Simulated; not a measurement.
Input and output of a self-consistent single point for ZnNi (P4mm, 2 atoms in the cell) (unnamed code).

Computed with LDA (PW92), default PAW files made with PBE (plane waves; the unnamed code).

```
ZnNi
1.0
    2.71006     0.00000     0.00000
    0.00000     2.71006     0.00000
    0.00000     0.00000     3.19786
Zn Ni
1 1
Direct
  0.50000   0.50000   0.51563
  0.00000   0.00000   0.00000
```

Reference input (self-consistent single point, DFT, LDA (PW92), plane waves, default PAW files made with PBE): basis.ecutwfc = 420 eV; kpoints.mp_grid.grid = 12 12 10; hamiltonian.xc = lda; hamiltonian.pseudopotentials = {kind: paw} (the program's default PAW files); scf.occupations.method = fermi_dirac; scf.occupations.width = 0.1 eV. This run's input differs from it in these lines:

```diff
@@ -20,4 +20,3 @@
   occupations:
-    method: fermi_dirac
-    width: 0.1
+    method: tetrahedron
 output:
```

The program printed (abridged):

```
SCF iter   1: F=—  HF=-9020.187440 eV  |F-HF|=—  |Δ(HF+E_count)|=         —  Δρ=2.53e-2  dr2=8.24e-2  ethr=1.77e-3  ⟨swp⟩=5.6  Hψ=14237  notcnv=0
all-band conjugate gradients solve this SCF's bands
preconditioner: auto → none
SCF iter   2: F=—  HF=-9020.190050 eV  |F-HF|=—  |Δ(HF+E_count)|=   2.61e-3  Δρ=2.40e-2  dr2=8.43e-2  ethr=2.75e-4  ⟨swp⟩=2.8  Hψ=6386  notcnv=0  defer=7
SCF iter   3: F=—  HF=-9020.176606 eV  |F-HF|=—  |Δ(HF+E_count)|=   1.34e-2  Δρ=2.31e-3  dr2=6.19e-4  ethr=2.75e-4  ⟨swp⟩=2.1  Hψ=4611  notcnv=0  defer=7
   [... lines left out ...]
SCF iter   6: F=—  HF=-9020.176483 eV  |F-HF|=—  |Δ(HF+E_count)|=   9.45e-8  Δρ=3.90e-5  dr2=2.63e-7  ethr=1.20e-7  ⟨swp⟩=2.7  Hψ=4817  notcnv=0  defer=7
SCF iter   7: F=-9020.176484 eV  HF=-9020.176484 eV  |F-HF|=1.21e-8  |Δ(HF+E_count)|=   2.68e-7  Δρ=8.02e-6  dr2=1.72e-8  ethr=3.33e-10  ⟨swp⟩=5.1  Hψ=13049  notcnv=0
the band table was not solved further: it holds the bands as the self-consistency loop left them (on a frozen-density pass, as that pass's own solve left …
SCF 1 converged in 7 iterations: F = -9020.176484 eV  dr2 = 1.72e-8
Stability not checked (fill_not_monotonic)
Free energy (F): -9020.176484 eV
Internal energy: -9020.176445 eV  (E = F + TS)
E sigma→0 (E₀):  -9020.176484 eV
Entropy (-TS):   -0.000038 eV (-0.019 meV/atom)
Fermi energy:    15.159195 eV
--- Forces (eV/Å), atoms counted from 1 ---
  atom   1  Zn    -0.00000000     0.00000000    -0.32449647
  atom   2  Ni     0.00000000     0.00000000     0.32439844
--- Stress (GPa, compression-positive) ---
      -10.184107       0.000000       0.000000
        0.000000     -10.184107       0.000000
        0.000000       0.000000      -9.327563
  P = ⅓ Tr σ = -9.8986 GPa (-98.986 kbar)
  The stress holds the Pulay correction. Without it, at fixed plane waves, as pw.x and ABINIT print it: P = -9.9935 GPa
```

The run converged in 7 iterations. Against the reference run the free energy goes up by 4.5 meV/atom, the pressure moves little (-9.82 to -9.90 GPa) and the largest force moves little (0.330 to 0.324 eV/Å).

The starting cell comes from a database of computed structures (which also holds hypothetical and non-ambient phases and stackings), without a prior relaxation at this level. Its lattice was rescaled by up to half a per cent. One atom was moved a little off its site on purpose. Spin polarisation is off. With a pressure of about -10 GPa the cell is away from its equilibrium volume at this level. The unnamed code's pressure includes its estimate of the finite-basis (Pulay) stress.

Keys are those of the unnamed code.
